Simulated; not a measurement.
# A slab of composition La (7 atoms a cell, 18.2 Å from the lowest to the highest atom), a constructed model, named by its composition alone, at the in-plane lattice given

Level of theory: PBE (plane waves to 420 eV, PAW).

Model: 7-atom slab, 9x9x1 mesh, Fermi-Dirac 0.1 eV, dipole correction, all atoms relaxed; held to the start's symmetry, so lower structures may exist; no spin, no spin-orbit, no U.

End structure:

```xyz
7
Lattice="3.7740 0.0000 0.0000 1.8870 3.2684 0.0000 0.0000 0.0000 35.5000" Properties=species:S:1:pos:R:3 pbc="T T T"
La     0.0000     0.0000     8.0258
La     3.7740     2.1789    10.9495
La     0.0000     0.0000    14.0892
La     3.7740     2.1789    17.1290
La     0.0000     0.0000    20.1689
La     3.7740     2.1789    23.3084
La     0.0000     0.0000    26.2322
```

| Item | Value |
|---|---|
| work function of the top face | 3.20 eV |
| energy released by relaxation | 0.024 eV |
| cost | about 2.2 core-minutes (a rough figure) |
